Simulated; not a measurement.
**A computed series for SiO2: pressure series**

Start from SiO2 in the rutile structure (space group P4_2/mnm, No. 136).

```cif
data_O4Si2
_chemical_formula_sum 'Si2 O4'
_space_group_name_H-M_alt 'P42/mnm'
_space_group_IT_number 136
_space_group_name_Hall '-P 4n 2n'
_cell_length_a 4.23616
_cell_length_b 4.23616
_cell_length_c 2.69045
_cell_angle_alpha 90.000
_cell_angle_beta 90.000
_cell_angle_gamma 90.000
loop_
_atom_site_label
_atom_site_type_symbol
_atom_site_symmetry_multiplicity
_atom_site_Wyckoff_symbol
_atom_site_fract_x
_atom_site_fract_y
_atom_site_fract_z
_atom_site_occupancy
Si1 Si 2 a 0.00000 0.00000 0.00000 1
O1 O 4 g 0.19301 0.19301 0.50000 1
```

Cell and atoms are relaxed at each pressure.

Level of theory: PBE, PAW, 420 eV (scalar-relativistic without spin-orbit coupling).

| P (GPa) | V (Å³/atom) |
|---|---|
| -2.00 | 8.111 |
| -1.00 | 8.078 |
| 0.90 | 8.019 |
| 2.10 | 7.983 |
| 4.50 | 7.914 |
| 8.99 | 7.795 |
| 14.99 | 7.651 |
| 22.49 | 7.491 |

A third-order Birch–Murnaghan fit to these points gives V₀ = 8.05 Å³/atom, B₀ = 260 GPa and B₀′ = 5.3. At pressure 22.5 GPa the volume is 93.1 % of V₀.

Measured bulk modulus of stishovite, the rutile-type high-pressure phase of SiO2 (quartz is far softer): 309.9 GPa (room temperature; as listed in arXiv:1001.2066); the computed value is for a static lattice, so the two differ by thermal effects too.

Between the base and pressure 22.5 GPa the gap moves from 5.04 eV to 6.16 eV, a mean slope of 50 meV/GPa.

Load acts through the strain it causes; cell and atoms are relaxed under it. Stability against distortions was not tested. Competing high-pressure phases were not computed.
